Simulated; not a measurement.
The parent structure is AlSb in the zinc blende structure (space group F-43m, No. 216).

```
AlSb
1.0
    0.00000     3.07861     3.07861
    3.07861     0.00000     3.07861
    3.07861     3.07861     0.00000
Sb Al
1 1
Direct
  0.75000   0.75000   0.75000
  0.00000   0.00000   0.00000
```

Cartesian axes are those of the cell as printed.

Level of theory: DFT with PBEsol, PAW potentials and a 420 eV plane-wave cutoff, no SOC, earlier PAW set.

Before the change:

```
Property                            Result
---------------------  -------------------
Band gap                           1.14 eV
Valence-band top at Γ  0.00, 0.00, 0.00 eV
```

Now apply this change: uniaxial stress, 2 GPa compression along z; all other stress components relax to zero.

Question: What happens to the band gap?

Answer: The band gap shrinks by 0.42 eV, from 1.14 eV to 0.72 eV.

Question: Estimate the effect on the valence-band top at Γ.

Answer: The valence-band top at Γ (three highest levels, from the VBM) goes from 0.00, 0.00, 0.00 eV to 0.00, -0.26, -0.26 eV.

With Sb present, leaving out spin-orbit coupling can change the band edges. Load acts through the strain it causes; cell and atoms are relaxed under it. Beyond what the load breaks, stability against distortions was not tested.
